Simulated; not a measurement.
TaAs in a hypothetical CsCl-type cell (Pm-3m), PBEsol, DFPT electron-phonon coupling, linearised Boltzmann equation: phonon-limited resistivity 17.7 μΩ·cm at 300 K, 24.0 μΩ·cm at 400 K, current-weighted mean free path 9.4 nm, Drude plasma energy 5.12 eV.

Problem. What Drude relaxation time do resistivity and plasma energy imply?

Solution. ω_p = 7.78e15 s⁻¹, so τ = 1/(ε₀ ω_p² ρ) = 10.5 fs, a damping ħ/τ of 62.4 meV.

Problem. What temperature coefficient of resistance follows, and how does it compare with 1/T?

Solution. (ρ₄₀₀ − ρ₃₀₀)/(100 K × ρ₃₀₀) = 3.56×10⁻³ K⁻¹, against 1/T = 3.33×10⁻³ K⁻¹ for a resistivity proportional to T. It lies higher because phonons are still being populated at 300 K; impurities would add a constant and lower it.

Problem. What is the classical skin depth at 100 GHz (nonmagnetic, μ₀ = 1.257×10⁻⁶ H/m)?

Solution. δ = √(ρ/(π f μ₀)) = 670 nm.

A metal at this level (no band gap). Only scattering by harmonic phonons is included (no impurities, grain boundaries, electron-electron scattering or thermal expansion). Spin-orbit coupling is left out, which matters with elements this heavy. The squared frequency of the phonon mode least converged on the k mesh is uncertain by about 13 %. Halving the electron mesh (28x28x28) moves the resistivity by up to 3 % at 300 K, the mean free path by up to 8 %. Smearing 0.20 eV; phonons on a 4x4x4 q mesh, which this run doesn't test.

The CsCl-type cell is hypothetical: real TaAs is body-centred tetragonal (I4₁md) and a Weyl semimetal, so these values don't describe it.
